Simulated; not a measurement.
## A computed series for Mg2Si: response to strain

Start from Mg2Si (space group Fm-3m, No. 225; a = 6.364 Å). Axes: x, y, z lie along the cube axes.

Strains are applied to the cell and any free atomic positions relax; under biaxial strain the out-of-plane vector relaxes too; under stress the whole cell relaxes.

All numbers come from plane-wave PAW DFT at the PBE level (unnamed code 420 eV), scalar-relativistic without spin-orbit coupling, earlier PAW set.

Notes on the quantities. energy relative to the base: free energy F.

| case | band gap | shortest interatomic distance | energy relative to the base |
|---|---|---|---|
| base | 0.22 eV | 5.208 bohr | 0 meV/atom |
| biaxial strain −3.83 %, plane normal [001], relaxed out of plane | zero | 5.106 bohr | +27 meV/atom |
| biaxial strain −4.44 %, plane normal [110], relaxed out of plane | zero | 5.003 bohr | +37 meV/atom |
| biaxial strain −2.74 %, plane normal [111], relaxed out of plane | zero | 5.098 bohr | +14 meV/atom |
| biaxial strain −1.08 %, plane normal [111], relaxed out of plane | 0.15 eV | 5.164 bohr | +2.0 meV/atom |
| isotropic strain −0.74 % | 0.19 eV | 5.169 bohr | +1.8 meV/atom |
| uniaxial strain ε_xx = +2.38 % | 0.18 eV | 5.249 bohr | +4.3 meV/atom |
| uniaxial strain ε_zz = +1.50 % | 0.19 eV | 5.234 bohr | +1.7 meV/atom |
| uniaxial stress, 5 GPa tension along x | 0.10 eV | 5.270 bohr | (withheld) |
| tensor shear ε_xy = +0.32 % | 0.19 eV | (withheld) | +0.1 meV/atom |

### Question
Complete the table.

### Answer

- uniaxial stress, 5 GPa tension along x, energy relative to the base: +17 meV/atom
- tensor shear ε_xy = +0.32 %, shortest interatomic distance: 5.199 bohr

The mesh was chosen for an insulator and is coarse for the three gapless cases. Beyond what the load breaks, stability against distortions was not tested. All final runs are without spin polarisation. The zero or small gap of Mg2Si can change with the level of theory.
